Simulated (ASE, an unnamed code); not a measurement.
A thermal frame of CoSi2 (fluorite type), cell Co32Si64, with the crystal as the starting point [in the CHGNet run: it stayed crystalline; mean temperature 1180 K (target 1200 K); density 4.72 g/cm³, volume +5 % from the start crystal's; mean pressure -0.5 GPa against a target of 0], from MD with the machine-learned potential CHGNet 0.3.0 in ASE at 1200 K. Level of theory: PBE (plane waves, PAW; the unnamed code).

```yaml
plane_wave_cutoff: 420 eV
k-points: one point, (1/4, 1/4, 1/4)
Fermi-Dirac width: 0.103 eV
spin: not polarised; no spin-orbit coupling
```

A check of the k-sampling: on the last frame of the same run a denser mesh moved the PBE forces by 0.034 eV/Å rms, the static pressure by 0.00 GPa and the free energy by 3 meV/atom. CHGNet's forces on these frames are only 0.65 times the DFT ones, so the atoms are displaced more than DFT's own dynamics would at this temperature.

```xyz
96
Lattice="10.9057 0.0000 0.0000 0.0000 10.9057 0.0000 0.0000 0.0000 10.9057" Properties=species:S:1:pos:R:3 pbc="T T T"
Co     0.2818     0.0941     0.0826
Si     1.6348     4.2664     4.0285
Si     1.6591     1.7044     4.1147
Co    -0.0159     2.7739     2.9301
Si     1.4232     1.6113     1.6774
Si     1.5056     4.1327     1.6158
Co     2.8519     0.2411     3.0943
Si     4.6396     3.7050     1.5398
Si     4.5565     1.2992     1.9227
Co     2.8744     2.9433     0.2098
Si     3.9435     1.7600     4.5487
Si     4.6423     4.0832     4.0668
Co     0.1941     0.4429     5.6032
Si     1.2415     4.4843     9.5448
Si     1.3818     1.5198     9.7451
Co     0.1083     2.7543     8.3629
Si     1.3808     1.8572     6.9979
Si     1.3288     4.3969     6.9578
Co     2.9738     0.2681     8.6128
Si     4.0441     4.4060     7.2300
Si     4.1732     1.5764     7.1717
Co     3.0703     3.2100     5.8396
Si     4.2516     1.4639     9.9092
Si     3.8475     4.4326     9.7657
Co     0.3678     5.7362     0.5240
Si     1.4420     9.5415     4.0922
Si     1.4346     7.0294     4.3850
Co     0.3420     8.3069     2.8253
Si     1.7838     6.7936     1.7528
Si     1.6851     9.9327     1.4181
Co     3.1824     5.1146     2.6348
Si     4.5427     9.6482     1.5804
Si     4.3916     6.9409     1.5448
Co     3.1274     8.3027     0.3867
Si     4.0160     6.8668     4.2069
Si     4.4056     9.6161     4.0679
Co     0.1324     5.5325     5.1540
Si     1.8247     9.7598     9.5573
Si     1.6372     7.3299     9.9581
Co     0.1154     8.3451     8.4372
Si     1.3297     7.2556     6.9515
Si     1.3757     9.6640     6.9632
Co     2.5433     5.8820     8.5019
Si     3.9513    10.0198     6.8415
Si     4.1307     6.9613     6.6043
Co     2.8492     8.2864     5.4814
Si     4.0450     6.8175     9.8336
Si     4.3204     9.6124     9.7083
Co     5.7714     0.0967     0.3096
Si     6.9407     4.6311     3.9401
Si     7.0394     1.1516     4.0080
Co     6.3986     2.7592     2.8976
Si     7.3036     1.2897     1.4737
Si     7.1240     4.2174     1.3760
Co     8.5931    -0.0560     2.9789
Si     9.9934     4.1418     1.4144
Si     9.8676     1.3975     1.2254
Co     8.4711     2.6988     0.0680
Si     9.5205     1.6132     4.2806
Si     9.6644     4.3119     3.9815
Co     5.3039     0.2984     5.4424
Si     6.9379     4.3559     9.7392
Si     6.6064     1.5504     9.7230
Co     5.2020     3.0266     8.6029
Si     6.5685     1.8014     6.6868
Si     6.8172     4.3797     7.3580
Co     8.0365     0.5694     8.1921
Si     9.7483     4.6903     6.9780
Si     9.5855     1.5985     6.7590
Co     8.0941     2.9793     5.2900
Si     9.6324     1.4352     9.5879
Si     9.8749     4.0228     9.6337
Co     5.7377     5.6247     0.1884
Si     6.9282     9.6518     4.2695
Si     7.1309     6.9280     4.2502
Co     5.5213     8.0575     2.9513
Si     6.9505     7.0493     1.3342
Si     7.3308     9.6406     1.7229
Co     8.6263     5.7360     2.9648
Si     9.9822     9.6738     1.5847
Si     9.9649     6.8851     1.7102
Co     8.4570     8.1624     0.2321
Si     9.8096     7.1644     4.3810
Si     9.7237     9.7578     4.7431
Co     5.5311     5.4654     5.6791
Si     6.7956     9.8847     9.6390
Si     6.9764     7.2048     9.8846
Co     5.2719     8.4084     8.2508
Si     6.8648     6.6876     6.9094
Si     6.6977    10.0578     6.9104
Co     8.3184     5.5587     8.4735
Si     9.3987     9.9849     7.1797
Si     9.5662     7.0962     7.0530
Co     8.2646     8.3977     5.4423
Si     9.5958     6.6710     9.8065
Si     9.6079     9.5899     9.8492
```

**Question.** Give the forces on all atoms (eV/Å), the static pressure (no kinetic part).

**Answer.** 
```
atom              Fx Fy Fz
----  --------------------
Co1   -0.691 -0.353 -0.593
Si2    -0.366 -0.298 1.255
Si3     -2.509 0.053 2.191
Co4    1.054 -0.018 -0.551
Si5    1.025 -1.184 -1.699
Si6   -0.009 -0.214 -0.789
Co7    1.192 -0.121 -1.032
Si8    -0.175 1.263 -0.201
Si9    -0.030 0.391 -0.999
Co10   -0.407 -0.352 0.397
Si11   1.666 -1.031 -1.133
Si12   -1.352 -0.141 0.220
Co13    0.661 -1.163 0.178
Si14    1.364 -0.863 1.278
Si15    1.233 0.640 -0.234
Co16   -0.460 1.804 -0.512
Si17   2.051 -1.827 -1.490
Si18    0.793 0.300 -0.234
Co19    0.450 0.488 -2.343
Si20     0.758 1.491 0.849
Si21   -0.749 0.579 -0.649
Co22  -2.550 -0.274 -1.444
Si23   -0.704 -0.106 1.274
Si24    0.886 -0.297 0.098
Co25   0.083 -1.197 -3.527
Si26     1.052 2.326 1.483
Si27    0.608 0.010 -1.482
Co28  -0.007 -0.497 -0.171
Si29     0.449 1.184 0.035
Si30    0.529 -1.264 0.789
Co31     0.786 1.072 0.257
Si32  -0.949 -0.241 -0.015
Si33  -0.664 -1.332 -0.184
Co34   -1.025 1.412 -0.242
Si35   1.137 -0.788 -1.026
Si36   -1.443 -0.141 1.096
Co37    0.267 -0.304 3.590
Si38   -2.582 -1.325 2.109
Si39   -1.751 -1.083 0.114
Co40   -0.687 0.704 -0.037
Si41   0.740 -1.760 -0.110
Si42    0.359 1.646 -0.515
Co43   0.269 -0.468 -2.247
Si44    0.473 -1.718 0.234
Si45    0.748 -0.008 2.942
Co46    -0.741 1.560 0.403
Si47    1.905 1.505 -0.300
Si48    -0.698 0.963 1.335
Co49   -0.707 -0.169 0.608
Si50    1.266 -1.299 1.430
Si51    0.387 -0.163 2.303
Co52   -2.923 1.485 -0.631
Si53    0.111 0.088 -0.520
Si54    1.107 0.569 -0.332
Co55     0.366 0.094 0.127
Si56    -2.303 0.297 0.117
Si57    -0.717 0.109 1.998
Co58    -0.692 1.621 0.253
Si59   0.777 -0.405 -0.258
Si60    0.321 -2.231 1.728
Co61    1.175 -0.486 0.228
Si62    0.029 -1.479 0.786
Si63    2.051 1.063 -0.072
Co64    1.633 0.495 -0.502
Si65     1.410 0.004 0.973
Si66  -0.626 -2.067 -2.024
Co67   -0.526 -1.102 0.033
Si68  -0.444 -2.594 -1.120
Si69    -0.496 1.187 0.909
Co70    -0.914 0.205 0.639
Si71   0.491 -0.873 -0.244
Si72    -2.858 1.422 1.268
Co73  -1.458 -0.615 -0.289
Si74  -0.587 -0.045 -0.365
Si75   -0.989 0.811 -0.135
Co76     2.077 1.476 0.610
Si77    0.278 -0.510 2.497
Si78  -1.479 -0.999 -1.510
Co79   -2.333 1.138 -1.805
Si80  -0.511 -0.420 -0.519
Si81   -1.361 1.312 -0.685
Co82     0.413 1.499 0.530
Si83   -0.762 0.371 -1.407
Si84    1.263 0.811 -2.264
Co85  -0.132 -0.272 -0.798
Si86   1.245 -1.020 -0.820
Si87  -0.931 -1.056 -2.550
Co88   2.107 -0.874 -0.972
Si89     0.266 2.875 0.655
Si90    0.073 -1.209 0.341
Co91    0.293 0.394 -0.836
Si92   0.627 -0.859 -0.124
Si93    -0.053 0.735 0.041
Co94   -0.146 -0.798 3.717
Si95     1.548 1.788 1.015
Si96    0.648 0.676 -0.392
```
- static pressure (no kinetic part): 0.50 GPa
